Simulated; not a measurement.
For GaSe (P-6m2, No. 187), PBEsol (plane waves, PAW) gives:

| Quantity | Value |
|---|---|
| lattice parameter a | 3.747 Å |
| lattice parameter c | 16.342 Å |

Problem. What does r²SCAN-D4 (plane waves, PAW) give for the same quantities?

Solution. 
- lattice constant a: 3.757 Å (grows by 0.3 %)
- lattice parameter c: 16.111 Å (falls by 1.4 %)

Changes are worked out from the printed values.

Unless a cell is named, each level is at its own relaxed cell (PBEsol 24.84, r²SCAN-D4 24.62 Å³/atom).

Caveats: the cell comes from a level without a dispersion term, which matters for the spacing of layers, chains or molecules (PBEsol). The program's density-functional and Hartree–Fock values are scalar-relativistic unless marked +SOC, with PAW data made under PBE.
